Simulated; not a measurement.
Response to strain in MgB2

Start from MgB$_{2}$ (space group P6/mmm, No. 191; relaxed with 0.1 eV smearing).

```
CELL_PARAMETERS angstrom
      3.07530     0.00000     0.00000
     -1.53765     2.66329     0.00000
      0.00000     0.00000     3.52482
ATOMIC_POSITIONS crystal
  Mg 0.00000 0.00000 0.00000
  B  0.66667 0.33333 0.50000
  B  0.33333 0.66667 0.50000
```

Cartesian axes are those of the cell as printed.

Strains are applied to the cell and any free atomic positions relax.

Method: PBE, without spin-orbit coupling.

Notes on the quantities. energy relative to the base: free energy F; pressure: mean of the normal stresses, compression positive.

```tsv
change	energy relative to the base	volume per atom	pressure
base	0 meV/atom	9.62 Å³	0.0 GPa
uniaxial strain ε_xx = −3.00 %	___	9.33 Å³	___
uniaxial strain ε_xx = −2.50 %	+8.2 meV/atom	9.38 Å³	4.6 GPa
uniaxial strain ε_xx = −2.00 %	+5.2 meV/atom	9.43 Å³	3.6 GPa
uniaxial strain ε_xx = −1.50 %	+2.9 meV/atom	9.48 Å³	2.7 GPa
uniaxial strain ε_xx = −0.50 %	+0.3 meV/atom	9.58 Å³	0.9 GPa
uniaxial strain ε_xx = +1.00 %	+1.3 meV/atom	9.72 Å³	-1.7 GPa
uniaxial strain ε_xx = +1.50 %	+2.8 meV/atom	9.77 Å³	___
uniaxial strain ε_xx = +2.00 %	+5.0 meV/atom	9.82 Å³	___
uniaxial strain ε_xx = +3.00 %	+11 meV/atom	9.91 Å³	-4.7 GPa
```

### Question
Fill in the withheld entries from the trend.

### Answer

- uniaxial strain ε_xx = −3.00 %, energy relative to the base: +12 meV/atom
- uniaxial strain ε_xx = −3.00 %, pressure: 5.6 GPa
- uniaxial strain ε_xx = +1.50 %, pressure: -2.5 GPa
- uniaxial strain ε_xx = +2.00 %, pressure: -3.3 GPa

Stability against distortions was not tested. All final runs are without spin polarisation.
